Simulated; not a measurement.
# TiSe2 (1×1) on WTe2 (1×1), started at antiparallel, shifted by (2/3,1/3) (WTe2 trigonal-prismatic (1H), a metastable form; TiSe2 octahedral (1T); facing atoms over hollows or bridges; layers strained to one cell)

Computed with PBE+D3(BJ) (plane waves to 420 eV, PAW). Scalar-relativistic, without spin–orbit coupling; the runs are not spin-polarised; with elements this heavy it can move edges by tenths of an eV. Its k-point mesh 15×15×1, Fermi–Dirac width 0.05 eV. A dipole correction is on.

The gap between facing atomic planes is 3.15 Å. The step of the vacuum level across the stack (top less bottom) is +0.62 eV and the in-plane strain of TiSe2 against the same sheet relaxed alone comes out as +0.8 %. The interaction energy of the frozen layers comes out as -32.6 meV/Å², the interaction energy without the D3 term at this geometry is +4.1 meV/Å² and the work functions of the lower and upper faces is 4.69 and 5.31 eV. The electron and hole barriers of WTe2, by shifting the isolated sheet's edges rigidly with the potential inside it comes out as 1.23 and -0.03 eV and the work function of the free TiSe2 face is 5.31 eV. The electron barrier by the Schottky–Mott rule, from the layers frozen as in the stack comes out as 1.86 eV.

```yaml
crystal:
  lattice:
    - [3.51016, 0.00000, 0.00000]
    - [-1.75508, 3.03989, 0.00000]
    - [0.00000, 0.00000, 27.82000]
  atoms:
    - { symbol: Te, position: [0.66667, 0.33333, 0.32172] }
    - { symbol: W, position: [0.33333, 0.66667, 0.38732] }
    - { symbol: Te, position: [0.66667, 0.33333, 0.45287] }
    - { symbol: Se, position: [0.00000, 0.00000, 0.56623] }
    - { symbol: Ti, position: [0.66667, 0.33333, 0.62205] }
    - { symbol: Se, position: [0.33333, 0.66667, 0.67785] }
```
